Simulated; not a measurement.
BaTiO3/SrSnO3 cubic perovskite (001) superlattice Ba4Sn3Sr4Ti5O24 on SrTiO3, with like interfaces (BaTiO3 and SrSnO3 held in this type, which need not be the stable form; untilted and non-polar, as the cell's symmetry holds it, where a distortion can lie lower), space group P4/mmm.

```xyz
40
Lattice="3.9365 0.0000 0.0000 0.0000 3.9365 0.0000 0.0000 0.0000 32.9130" Properties=species:S:1:pos:R:3 pbc="T T T"
Ba     0.0000     0.0000     2.0023
O      1.9682     1.9682     2.0024
Ti     1.9682     1.9682     4.0388
O      1.9682     0.0000     4.0393
O      0.0000     1.9682     4.0393
Ba     0.0000     0.0000     6.0841
O      1.9682     1.9682     6.0836
Ti     1.9682     1.9682     8.1253
O      1.9682     0.0000     8.1253
O      0.0000     1.9682     8.1253
Ba     0.0000     0.0000    10.1665
O      1.9682     1.9682    10.1671
Ti     1.9682     1.9682    12.2118
O      1.9682     0.0000    12.2113
O      0.0000     1.9682    12.2113
Ba     0.0000     0.0000    14.2483
O      1.9682     1.9682    14.2482
Ti     1.9682     1.9682    16.3041
O      1.9682     0.0000    16.3189
O      0.0000     1.9682    16.3189
Sr     0.0000     0.0000    18.2352
O      1.9682     1.9682    18.2530
Sn     1.9682     1.9682    20.3697
O      1.9682     0.0000    20.3622
O      0.0000     1.9682    20.3622
Sr     0.0000     0.0000    22.4706
O      1.9682     1.9682    22.4742
Sn     1.9682     1.9682    24.5818
O      1.9682     0.0000    24.5818
O      0.0000     1.9682    24.5818
Sr     0.0000     0.0000    26.6929
O      1.9682     1.9682    26.6894
Sn     1.9682     1.9682    28.7939
O      1.9682     0.0000    28.8014
O      0.0000     1.9682    28.8014
Sr     0.0000     0.0000    30.9284
O      1.9682     1.9682    30.9106
Ti     1.9682     1.9682    -0.0535
O      1.9682     0.0000    -0.0682
O      0.0000     1.9682    -0.0682
```

All values below come from PBE (plane waves to 420 eV, PAW). Scalar-relativistic, without spin–orbit coupling; the runs are not spin-polarised. Its k-point mesh 6×6×1, Fermi–Dirac width 0.01 eV.

Q: List the levels next to the gap at Γ of this cell's own (folded) zone, from the top of the valence band (the table ends after a fixed count of bands, which can cut a degenerate set).

A: 
| band | E − E_v (eV) |
|---|---|
| v4 | -0.338 |
| v3 | -0.338 |
| v2 | -0.186 |
| v1 | -0.186 |
| c1 | 1.826 |
| c2 | 1.832 |
| c3 | 1.864 |
| c4 | 1.894 |
